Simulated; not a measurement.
A structure of fcc Pd (0 0 1) on zinc-blende ZnS (0 0 1) (film strained to the substrate, started from cuts of the bulks and a machine-learned relaxation; slabs S5Zn6 and Pd12, which can lie off the formulas) off equilibrium:

```xyz
23
Lattice="3.8492 0.0000 -0.0469 0.0000 3.8492 0.1551 0.5932 0.5476 27.7766" Properties=species:S:1:pos:R:3 pbc="T T T"
S      3.6433     2.5886     2.3977
S      3.6452     2.4003     7.8057
S      1.7040     0.5770     5.0297
S      3.7973     2.0411    13.2693
S      1.7775     0.3257    10.4924
Zn     3.6199     0.6204     3.6284
Zn     1.7358     2.6156     0.9706
Zn     3.6682     0.4165     9.0973
Zn     1.7027     2.4524     6.4704
Zn     4.0452    -0.0083    14.6923
Zn     1.8282     2.1760    11.9626
Pd     2.2582     1.6271    18.6506
Pd     4.1828     3.5530    18.7165
Pd     0.2952     1.7382    16.6173
Pd     2.2045     3.6493    16.6245
Pd     2.3521     1.4247    22.7933
Pd     4.2755     3.3487    22.8456
Pd     4.2394     1.5158    20.7024
Pd     2.3162     3.4390    20.8061
Pd     2.3731     1.2866    26.9517
Pd     4.2854     3.2061    26.9722
Pd     4.2932     1.3517    24.8422
Pd     2.3644     3.2783    24.9319
```

Computed with PBE (plane waves to 420 eV, PAW). Spin–orbit coupling is left out; the runs are not spin-polarised. Its k-point mesh 8×8×1, Fermi–Dirac width 0.05 eV.

What forces act on the atoms (eV/Å, in the order given), and what is the pressure?


```tsv
atom	Fx	Fy	Fz
S1	0.034	0.044	-0.278
S2	0.044	-0.063	0.034
S3	0.045	0.002	-0.043
S4	0.064	-0.007	0.390
S5	0.013	-0.081	0.030
Zn6	-0.023	-0.050	0.288
Zn7	0.036	-0.054	0.471
Zn8	0.053	-0.003	0.055
Zn9	0.010	-0.022	-0.005
Zn10	-0.038	-0.065	-0.494
Zn11	0.070	0.057	-0.204
Pd12	0.016	-0.019	0.028
Pd13	0.003	-0.001	-0.112
Pd14	-0.039	0.048	0.171
Pd15	-0.076	0.036	0.324
Pd16	-0.032	0.019	-0.049
Pd17	-0.028	0.035	0.004
Pd18	-0.023	0.037	0.008
Pd19	-0.044	0.032	0.002
Pd20	-0.026	0.027	-0.384
Pd21	-0.011	0.015	-0.216
Pd22	-0.037	0.014	-0.061
Pd23	-0.010	0.002	0.041
```

Pressure: -0.26 GPa.
